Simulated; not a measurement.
Fe2Si (P-3m1, No. 164; start mp-22787) was calculated with PBEsol (plane waves, PAW).

Numerical settings: plane-wave cutoff 500 eV, 12×12×8 k mesh (along the axes of the cell as run), Fermi–Dirac smearing 0.05 eV, spin-polarised start, scalar-relativistic PAW data made under PBE.

Cell (relaxed at this level):

```xyz
6
Lattice="3.8833 0.0000 0.0000 -1.9416 3.3630 0.0000 0.0000 0.0000 4.7761" Properties=species:S:1:pos:R:3 pbc="T T T"
Fe     0.0000     2.2420     3.2341
Fe     1.9416     1.1210     1.5421
Fe     0.0000     0.0000     2.3881
Fe     0.0000     0.0000     0.0000
Si     1.9416     1.1210     3.9181
Si     0.0000     2.2420     0.8581
```

Q: What does this level give for the magnetic moment (largest site, within a sphere)?

A: 
- magnetic moment (largest site, within a sphere) = 2.51 μB

The run finds no gap.

Note: the run started with the Fe at the origin antiparallel to the other Fe sites, but ended with all Fe moments parallel (0.23 μB at the origin); other magnetic orders were not searched for, so a lower state may exist; the relaxation could not lower the start's symmetry, so the cell can be a saddle point above a distorted one.

Moments are spin moments.

Computing time: about 9 core-minutes (a rough figure).

A start named mp-… is a Materials Project structure, which can be a computed phase never made.
